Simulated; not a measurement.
The parent structure is W$_{2}$C (space group P-3m1, No. 164; a = 3.008 Å, c = 4.625 Å; relaxed with 0.1 eV smearing). Axes: x lies along a and z along c of the hexagonal cell.

Structures relaxed with PBEsol-D3(BJ), no spin-orbit coupling.

Base:

Simulated powder pattern, Cu Kα1, λ = 1.54056 Å (kinematic, ideal powder, no thermal factors, no anomalous dispersion; the 14 strongest lines at most, above 2 %, up to 2θ = 90°):

```tsv
2θ (°)	I/Imax (%)	hkl
34.39	22	(100)
38.92	22	(002)
39.67	100	(011)
52.90	16	(102)
61.61	20	(110)
70.98	19	(013)
72.50	2.7	(200)
75.31	20	(112)
75.80	16	(201)
83.55	2.8	(004)
85.48	4.3	(022)
```

One thing is altered: compressive biaxial strain of 0.30 % in the plane normal to [001], as in epitaxy on a mismatched substrate; the out-of-plane cell vector and the atoms relax.

Predict the new powder pattern.


Simulated powder pattern, Cu Kα1, λ = 1.54056 Å (kinematic, ideal powder, no thermal factors, no anomalous dispersion; the 14 strongest lines at most, above 2 %, up to 2θ = 90°):

```json
[
 {"2θ (°)": "34.50", "d (Å)": "2.598", "I/Imax (%)": "22", "hkl": "(100)"},
 {"2θ (°)": "38.79", "d (Å)": "2.319", "I/Imax (%)": "22", "hkl": "(002)"},
 {"2θ (°)": "39.74", "d (Å)": "2.266", "I/Imax (%)": "100", "hkl": "(011)"},
 {"2θ (°)": "52.88", "d (Å)": "1.730", "I/Imax (%)": "16", "hkl": "(102)"},
 {"2θ (°)": "61.81", "d (Å)": "1.500", "I/Imax (%)": "20", "hkl": "(110)"},
 {"2θ (°)": "70.87", "d (Å)": "1.329", "I/Imax (%)": "19", "hkl": "(013)"},
 {"2θ (°)": "72.75", "d (Å)": "1.299", "I/Imax (%)": "2.7", "hkl": "(200)"},
 {"2θ (°)": "75.42", "d (Å)": "1.259", "I/Imax (%)": "20", "hkl": "(112)"},
 {"2θ (°)": "76.03", "d (Å)": "1.251", "I/Imax (%)": "16", "hkl": "(201)"},
 {"2θ (°)": "83.25", "d (Å)": "1.160", "I/Imax (%)": "2.9", "hkl": "(004)"},
 {"2θ (°)": "85.65", "d (Å)": "1.133", "I/Imax (%)": "4.3", "hkl": "(022)"}
]
```

The indices refer to the base's conventional cell; one index is shown for lines that coincide.

No phonon test of stability was made. The final runs are not spin-polarised.
